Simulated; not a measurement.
metastable zinc-blende AlN: the defect Al vacancy + 2 H

Computed with PBE, PAW (plane waves to 420 eV). A 2×2×2 supercell of 64 sites was used; the energies come from a 2×2×2 shifted sampling of its zone. Sites at the start: the Al site; 2 H on the vacancy's neighbours. Finite-size correction: monopole term and site-potential alignment. Dielectric constants: PBE linear response of the host. Host gap at this level: 3.31 eV. These values are not converged in cell size to better than tenths of an eV. PBE underestimates the host's gap, which shifts levels and can delocalise carriers. Spin–orbit coupling is left out. Each charge was run from one start only. Charge +1 has two holes and was run without spin polarisation; a state with two unpaired electrons wasn't tried and may lie lower.

Formation energies E_f are given with the Fermi level at the valence-band maximum. Chemical conditions: Al-rich (Δμ(Al) = 0.00 eV, Δμ(H) = -0.003 eV, bounded by AlH3 (R-3c); only phases computed here count, gases as isolated molecules at 0 K); N-rich (Δμ(Al) = -2.69 eV, Δμ(H) = -0.34 eV, bounded by NH3 molecule; only phases computed here count, gases as isolated molecules at 0 K). Reference phases: Al: fcc Al, H: H2 molecule in a box.

```
charge         moment (μB)  largest move off a lattice site (Å)  image correction with alignment (eV)  E_f, Al-rich (eV)  E_f, N-rich (eV)
------  ------------------  -----------------------------------  ------------------------------------  -----------------  ----------------
+1      not spin-polarised                                 0.23                                 -0.03               4.35              2.33
0†                quenched                                 0.16                                  0.00               4.48              2.45
−1      not spin-polarised                                 0.13                                  0.44               5.62              3.60
```

† Not settled in this cell, so no level is given: charge 0: a level filled in part.

Starting moments that weren't kept: charge 0 began with 1 μB and ended with 0.0. Its electron count is odd, so a localised hole would leave one unpaired electron; the energies in its row belong to a state with part-filled levels and no moment, and may be too high.
